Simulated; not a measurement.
Time series of an NVE run of WS2 (2H layers), cell W32S64, started from the crystal [in the run: it stayed crystalline; density 7.64 g/cm³]. Calculation: PBE + D3(BJ) (plane waves, PAW). Free energies are counted from the first row's. On the run's last frame a denser k-mesh moved the forces by 0.033 eV/Å rms, the static pressure by -0.38 GPa and the free energy by -17 meV/atom, which is about how far such values are converged.

| t (fs) | F − F0 (eV) | E_kin (eV) | P (GPa) | gap at the supercell's Γ (eV) |
|---|---|---|---|---|
| 0.0 | 0.000 | 10.985 | 0.85 | 0.72 |
| 30.0 | -1.859 | 12.836 | -0.22 | 0.70 |
| 60.0 | -3.403 | 14.373 | 0.39 | 0.80 |
| 90.0 | -3.221 | 14.196 | 0.04 | 0.74 |
| 120.0 | -1.184 | 12.167 | 0.23 | 0.70 |
| 150.0 | -2.974 | 13.949 | -0.09 | 0.79 |
| 180.0 | -2.999 | 13.975 | 0.40 | 0.76 |
| 210.0 | -1.291 | 12.274 | 0.23 | 0.77 |
| 240.0 | -1.600 | 12.579 | 0.38 | 0.74 |
| 270.0 | -2.455 | 13.433 | 0.32 | 0.73 |
| 300.0 | -0.872 | 11.858 | 0.12 | 0.75 |
| 330.0 | -3.456 | 14.432 | 0.66 | 0.81 |
| 360.0 | -1.773 | 12.750 | -0.19 | 0.78 |
| 390.0 | -1.970 | 12.947 | 0.23 | 0.72 |
| 420.0 | -1.510 | 12.490 | 0.81 | 0.66 |
| 450.0 | -3.156 | 14.130 | -0.31 | 0.86 |
| 480.0 | -2.178 | 13.154 | 0.44 | 0.75 |
| 510.0 | -2.001 | 12.980 | 0.37 | 0.75 |
| 540.0 | -2.797 | 13.773 | 0.03 | 0.86 |
| 570.0 | -1.682 | 12.662 | 0.76 | 0.73 |
| 600.0 | -1.543 | 12.522 | -0.28 | 0.72 |
| 630.0 | -2.510 | 13.485 | 0.59 | 0.69 |
| 660.0 | -3.794 | 14.764 | -0.01 | 0.75 |
| 690.0 | -1.499 | 12.480 | -0.15 | 0.74 |
| 720.0 | -1.147 | 12.128 | 0.91 | 0.68 |
| 750.0 | -3.658 | 14.632 | -0.55 | 0.84 |
| 780.0 | -1.644 | 12.625 | 0.48 | 0.77 |
| 810.0 | -3.439 | 14.414 | 0.54 | 0.76 |
| 840.0 | -0.678 | 11.660 | -0.35 | 0.70 |
| 870.0 | -2.491 | 13.468 | 0.61 | 0.77 |
| 900.0 | -2.839 | 13.815 | 0.36 | 0.74 |
| 930.0 | -2.401 | 13.379 | -0.26 | 0.74 |
| 960.0 | -2.568 | 13.544 | 0.43 | 0.76 |
| 990.0 | -0.823 | 11.805 | 0.82 | 0.78 |
| 1020.0 | -3.088 | 14.063 | -0.59 | 0.71 |
| 1050.0 | -2.017 | 12.996 | 0.93 | 0.77 |
| 1080.0 | -2.524 | 13.501 | 0.35 | 0.79 |
| 1110.0 | -2.392 | 13.366 | -0.20 | 0.76 |
| 1140.0 | -1.683 | 12.659 | 0.94 | 0.74 |
| 1170.0 | -3.177 | 14.148 | -0.20 | 0.75 |
| 1200.0 | -3.192 | 14.165 | -0.05 | 0.75 |
| 1230.0 | -2.747 | 13.722 | 1.02 | 0.81 |
| 1260.0 | -1.809 | 12.786 | -0.18 | 0.76 |
| 1290.0 | -1.972 | 12.950 | 0.05 | 0.74 |
| 1320.0 | -2.455 | 13.431 | 1.13 | 0.76 |
| 1350.0 | -2.724 | 13.698 | -0.85 | 0.74 |
| 1380.0 | -1.752 | 12.730 | 0.86 | 0.75 |
| 1410.0 | -2.485 | 13.465 | 0.51 | 0.77 |
| 1440.0 | -2.655 | 13.635 | -0.90 | 0.79 |
| 1470.0 | -1.880 | 12.860 | 1.64 | 0.79 |
| 1500.0 | -2.017 | 12.996 | -0.94 | 0.73 |
| 1530.0 | -2.246 | 13.224 | 0.58 | 0.73 |
| 1560.0 | -2.665 | 13.641 | 0.79 | 0.74 |

**Question.** Estimate the mean temperature and pressure of the run and judge its energy conservation.

**Answer.** With 3N − 3 = 285 degrees of freedom, T = 2⟨E_kin⟩/((3N − 3)k_B) = 1079 ± 3 K over all steps; mean pressure 0.25 ± 0.03 GPa; F + E_kin drifts by 0.00 meV/atom per ps, negligible against the kinetic energy. The gap at the supercell's Γ point averages 0.75 eV.
